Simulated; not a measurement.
rock salt PbSe, (001) cell, strained to PbS +1.0% (held in plane at the lattice of PbS strained by +1 %): strain -2.38 and -2.38 % in plane, +0.52 % along the normal after relaxing.

```yaml
crystal:
  lattice:
    - [4.29189, 0.00000, 0.00000]
    - [0.00000, 4.29189, 0.00000]
    - [0.00000, 0.00000, 6.25000]
  atoms:
    - { symbol: Pb, position: [0.00000, 0.00000, 0.00000] }
    - { symbol: Se, position: [0.50000, 0.50000, 0.00000] }
    - { symbol: Pb, position: [0.50000, 0.50000, 0.50000] }
    - { symbol: Se, position: [0.00000, 0.00000, 0.50000] }
```

Levels used, each named beside its values: PBE (plane waves to 420 eV, PAW); r2SCAN (plane waves to 500 eV, PAW); PBE with spin-orbit coupling (plane waves to 420 eV, PAW); HSE06 (plane waves to 420 eV, PAW); HSE06 with spin-orbit coupling (plane waves to 420 eV, PAW). Geometries and values that name no level are of the first. Values not marked SOC have no spin–orbit coupling. Its k-point mesh 7×7×5, Fermi–Dirac width 0.01 eV. HSE06 ran on meshes of its own (5×5×3, 4×4×3); its edges and gaps are taken over the mesh and over extra points off it, mostly where PBE has its edges.

All levels ran on one geometry.

| level | mesh | gap (eV) | valence edge over the mean potential (eV) | conduction edge (eV) |
|---|---|---|---|---|
| PBE | 7×7×5 | 0.28 | 3.26 | 3.54 |
| r2SCAN | 7×7×5 | 0.56 | 3.12 | 3.68 |
| HSE06 | 5×5×3 | ___ | ___ | ___ |
| PBE+SOC | 7×7×5 | 0.21 | 3.04 | 3.26 |
| HSE06+SOC | 4×4×3 | ___ | ___ | ___ |

### Question
Some entries are withheld; supply them.

### Answer

- HSE06, gap (eV): 0.66
- HSE06, valence edge over the mean potential (eV): 3.00
- HSE06, conduction edge (eV): 3.66
- HSE06+SOC, gap (eV): 0.11
- HSE06+SOC, valence edge over the mean potential (eV): 3.01
- HSE06+SOC, conduction edge (eV): 3.12
